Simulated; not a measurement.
# PbTiO3 under a change: x(Tl) = 0.5, 10 atoms, P4mm (arrangement A)

The parent structure is PbTiO3 (space group P4mm, No. 99; a = 3.8604 Å, c = 4.2601 Å).

The other end (x = 1) is TiTlO₃ (space group P4mm, No. 99; a hypothetical phase, not in the database extracts checked): 12.22 Å³/atom, gap zero; this end may not be an ambient phase.

The change: Tl replaces 50.0 % of the Pb, ordered in a cell of 10 atoms (starting symmetry P4mm) and fully relaxed.

Computed with plane-wave PAW DFT at the PBEsol level (unnamed code 420 eV), without spin-orbit coupling. Settings: 9×9×11 k-points, 0.05 eV Fermi–Dirac smearing, for the changed cell.

The volume per atom rises by 0.21 Å³ (12.70 Å³ → 12.91 Å³) and the density drops by 0.164 g/cm³, from 7.93 g/cm³ to 7.76 g/cm³. The shortest interatomic distance goes up by 0.008 bohr to 3.337 bohr and the band gap changes from 1.70 eV to zero. The mixing energy comes out as 0.00 eV/atom (to 0.01 eV only: unlike meshes or grids) (against an end that may be hypothetical) and the deviation of the volume from the linear (Vegard-type) interpolation is +3.6 %.

Final structure:

```
Ti2TlPbO6
1.0
    5.36550     0.00000     0.00000
    0.00000     5.36550     0.00000
    0.00000     0.00000     4.48303
Ti Pb Tl O
2 1 1 6
Direct
  0.50000   0.00000   0.52556
  0.00000   0.50000   0.52556
  0.00000   0.00000   0.98461
  0.50000   0.50000   0.97911
  0.50000   0.00000   0.13166
  0.00000   0.50000   0.13166
  0.75190   0.75190   0.62746
  0.24810   0.24810   0.62746
  0.75190   0.24810   0.62746
  0.24810   0.75190   0.62746
```

These are small ordered cells, not random alloys; other orderings at the same x differ. With Pb present, leaving out spin-orbit coupling can change the band edges. Stability against distortions was not tested. No Hubbard U is applied, and correlation can decide whether such a compound is a metal. The final runs are not spin-polarised. An odd electron count without spin: Ti2TlPbO6 and TiTlO3.
